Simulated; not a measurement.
**A computed series for CdS: response to strain**

The parent structure is CdS in the wurtzite structure (space group P6_3mc, No. 186).

```xyz
4
Lattice="4.1235 0.0000 0.0000 -2.0617 3.5710 0.0000 0.0000 0.0000 6.7111" Properties=species:S:1:pos:R:3 pbc="T T T"
Cd     2.0617     1.1903     0.0054
Cd     0.0000     2.3807     3.3609
S      2.0617     1.1903     4.1904
S      0.0000     2.3807     0.8349
```

Cartesian axes are those of the cell as printed.

Strains are applied to the cell and any free atomic positions relax; under biaxial strain the out-of-plane vector relaxes too; under stress the whole cell relaxes.

Levels (PAW): PBEsol (420 eV, without spin-orbit coupling); r2SCAN (500 eV, no spin-orbit coupling); HSE06 (420 eV, scalar-relativistic without spin-orbit coupling).

Band gaps by level, all at the geometries relaxed with PBEsol:

```tsv
case	PBEsol	r2SCAN	HSE06
base	1.09 eV	1.70 eV	2.26 eV
biaxial strain +0.79 %, plane normal [001], relaxed out of plane	1.10 eV	1.70 eV	2.26 eV
uniaxial strain ε_xx = −1.54 %	1.08 eV	1.69 eV	2.26 eV
uniaxial strain ε_yy = −1.19 %	1.09 eV	1.69 eV	2.26 eV
uniaxial stress, 1 GPa tension along z	1.04 eV	1.64 eV	2.20 eV
tensor shear ε_xy = −1.10 %	1.05 eV	1.66 eV	2.22 eV
```

Single points use the geometry relaxed with PBEsol. Beyond what the load breaks, stability against distortions was not tested.
